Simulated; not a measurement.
Consider GeSe (space group P6_3mc, No. 186; a = 4.7103 Å, c = 5.6850 Å; a hypothetical phase, not in the database extracts checked).

The values are results of PBEsol (plane waves to 420 eV, PAW, scalar-relativistic without spin-orbit coupling), not measurements.

Carriers are added at fixed cell with a uniform background, and the atoms are relaxed; the Fermi–Dirac width is that of 300 K.

One change was made to it. Results:

```json
[
 {"quantity": "gap between the host's bands", "base": "0.54 eV", "after": "0.81 eV"},
 {"quantity": "Fermi level relative to the doped band's edge (positive inside the band; to 0.05 eV)", "base": "–", "after": "+0.85 eV"}
]
```

Task: Which change produced these results?
A) holes 1.0×10^22 cm⁻³
B) electrons 1.0×10^22 cm⁻³
C) holes 5.0×10^21 cm⁻³

Result: A, holes 1.0×10^22 cm⁻³. For comparison, the Fermi level from band edge in the other runs: electrons 1.0×10^22 cm⁻³ gives +0.50 eV (there the atoms relaxed into flat layers, space group P6_3/mmc, so the host structure differs too); holes 5.0×10^21 cm⁻³ gives +0.55 eV.

Charged cell with a jellium background: band edges are those of the host's band count, energies are not comparable with the neutral cell, and many-body gap narrowing is missing. No phonon test of stability was made.

The program is a first-principles code.
